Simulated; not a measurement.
Base system: Na₂S in the anti-fluorite structure (space group Fm-3m, No. 225; a = 6.568 Å). Axes: x, y, z lie along the cube axes.

Level of theory: PBE, without spin-orbit coupling.

Strains are applied to the cell and any free atomic positions relax.

One change was made to it. Results:

```json
[
 {"quantity": "pressure (mean of the normal stresses, compression positive)", "base": "0.00 GPa", "after": "-0.41 GPa"},
 {"quantity": "energy relative to the base (free energy F)", "base": "0 meV/atom", "after": "+0.9 meV/atom"},
 {"quantity": "electron mass", "base": "0.29 mₑ (at Γ)", "after": "0.29 mₑ (at Γ)"},
 {"quantity": "band gap", "base": "2.45 eV", "after": "2.39 eV"}
]
```

**Question.** Which of these changes matches the shifts?
A. uniaxial strain ε_zz = +1.50 %
B. uniaxial strain ε_zz = −2.50 %
C. uniaxial strain ε_zz = +3.00 %

**Answer.** A, uniaxial strain ε_zz = +1.50 %. For comparison, the band gap in the other runs: uniaxial strain ε_zz = +3.00 % gives 2.33 eV; uniaxial strain ε_zz = −2.50 % gives 2.50 eV.

Effective masses come from finite differences of ±0.01 Å⁻¹. Whether these cells are dynamically stable was not tested.
